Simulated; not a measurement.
Start from TaN in the rock salt structure (space group Fm-3m, No. 225; a = 4.417 Å). Axes: x, y, z lie along the cube axes.

Level of theory: Kohn–Sham DFT with the PBE functional, run with PAW and 420 eV plane waves, no SOC.

Strains are applied to the cell and any free atomic positions relax; under biaxial strain the out-of-plane vector relaxes too.

One change was made to it. Results:

The energy goes up by 1.0 meV/atom; the pressure goes from zero to -3.0 GPa.

Task: Which change produced these results?
(A) uniaxial strain ε_yy = −1.83 %
(B) isotropic strain +0.31 %
(C) isotropic strain −0.56 %
(D) biaxial strain +1.49 %, plane normal [001], relaxed out of plane
(E) biaxial strain −0.76 %, plane normal [001], relaxed out of plane

Result: B, isotropic strain +0.31 %. For comparison, the energy relative to the base in the other runs: isotropic strain −0.56 % gives +3.2 meV/atom; uniaxial strain ε_yy = −1.83 % gives +8.5 meV/atom; biaxial strain −0.76 %, plane normal [001], relaxed out of plane gives +3.2 meV/atom; biaxial strain +1.49 %, plane normal [001], relaxed out of plane gives +11 meV/atom.

Without a gap, meshes like the base's 18×18×18 leave anisotropic stresses uncertain by several tenths of a GPa, and small strain energies with them. Whether these cells are dynamically stable was not tested. All final runs are without spin polarisation. This is not the structure that TaN has at room temperature and ambient pressure.
